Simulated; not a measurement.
A 54-atom cell of (Al,Ga)As started in the zinc blende structure, site fractions Al 0.778, Ga 0.222, short-range order -0.07 among the nearest mixed sites of the first mixed sublattice (0 is random, a negative value favours unlike neighbours), space group Cm at the end. The mixed sublattice has 27 sites.

The mixing enthalpy is taken against the end members in the zinc blende type, relaxed in the same cell and mesh.

The numbers are results of PBE (plane waves to 420 eV, PAW), not measurements. Scalar-relativistic, without spin–orbit coupling; PBE gaps are too small against experiment. Its k-point mesh 2×2×2 shifted by 0.5, 0.5, 0.5, Fermi–Dirac width 0.01 eV.

| cell | energy at zero smearing (eV) |
|---|---|
| AlAs | -145654.634 |
| GaAs | -233276.248 |
| Al7Ga2As9 | -165125.986 |

Problem. Work out the mixing enthalpy per mixed site and the interaction parameter Ω of a regular solution.

Solution. With x = 6/27 of the second end member, ΔH = [-165125.986 − 21/27 × (-145654.634) − 6/27 × (-233276.248)] / 27 = 4.4 meV against the separate end members. Ω = ΔH / x(1 − x) = 25 meV, which puts the top of the miscibility gap of this model at Ω / 2k = 150 K.
